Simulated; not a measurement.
Functionals compared on H on the 1x1 (100) surface of monoclinic ZrO2 (cut with top plane 2 O), one in a 1x1 cell, started at the site 'over Zr at depth 1.1 Å', in the program (plane waves, PAW). The structure was relaxed with PBE; the other rows are single points on it, each with its references at the same level. Cutoff 420 eV (500 eV for r2SCAN). The points keep PBE's geometry, so the relaxation of a polaron and the settling of charge on one site are left out. HSE06 used the coarser mesh 3x3x1.

Host crystal: monoclinic ZrO2, with a band gap (PBE, scalar-relativistic without spin-orbit coupling).

Model: 25-atom slab, 9.4 Å thick at the start under the adsorbate (thin: gaps and levels are the slab's own), 4x4x1 mesh, Fermi-Dirac 0.01 eV, dipole correction, 12 atoms held, the rest relaxed; no symmetry held; spin-polarised, ending with about 1.0 μB a cell; orders that need a larger cell were not tried, no spin-orbit, no U, no dispersion correction. It is one chosen start, not shown to be the lowest state of the adsorbate. These notes are the PBE run's. r2SCAN: The program's check for a lower electronic state was not made. HSE06: The program's check for a lower electronic state was not made. Adsorption energies are against ½ H2(g). A negative adsorption energy means that the adsorbate is more stable on the surface than in its reference.

A dash marks a value that is undefined for that row or was read on another mesh.

| functional | adsorption energy (eV) | gap of the slab on its k-mesh (eV) | highest filled level below the top vacuum level (eV) | magnetic moment of the cell (μB) |
|---|---|---|---|---|
| PBE | 2.11 | 1.46 | 6.38 | 1.00 |
| RPBE | [?] | [?] | [?] | 1.00 |
| r2SCAN | 2.08 | 2.22 | 6.83 | 1.00 |
| HSE06 | 2.19 | – | – | 1.00 |

**Question.** Some entries are withheld; supply them.

**Answer.** 
- RPBE, adsorption energy (eV): 2.23
- RPBE, gap of the slab on its k-mesh (eV): 1.51
- RPBE, highest filled level below the top vacuum level (eV): 6.33

The program is a quantum-chemistry and plane-wave code.
